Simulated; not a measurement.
## Response to strain in Pb

Start from Pb in the fcc (Cu type) structure (space group Fm-3m, No. 225; relaxed with 0.1 eV smearing).

```yaml
crystal:
  lattice:
    - [0.00000, 2.52000, 2.52000]
    - [2.52000, 0.00000, 2.52000]
    - [2.52000, 2.52000, 0.00000]
  atoms:
    - { symbol: Pb, position: [0.00000, 0.00000, 0.00000] }
```

Cartesian axes are those of the cell as printed.

Strains are applied to the cell and any free atomic positions relax; under biaxial strain the out-of-plane vector relaxes too.

Calculations: PBE, PAW, 420 eV (scalar-relativistic without spin-orbit coupling).

Candidates:
(a) biaxial strain −0.68 %, plane normal [001], relaxed out of plane
(b) uniaxial strain ε_xx = +2.87 %
(c) biaxial strain +1.99 %, plane normal [110], relaxed out of plane

Notes on the quantities. energy relative to the base: free energy F.

Order them by energy relative to the base, highest first.

(c) biaxial strain +1.99 %, plane normal [110], relaxed out of plane (+4.3 meV/atom), (b) uniaxial strain ε_xx = +2.87 % (+3.6 meV/atom), (a) biaxial strain −0.68 %, plane normal [001], relaxed out of plane (+0.3 meV/atom)

A biaxial case was relaxed in a doubled cell and then solved in the primitive one. Stability against distortions was not tested.
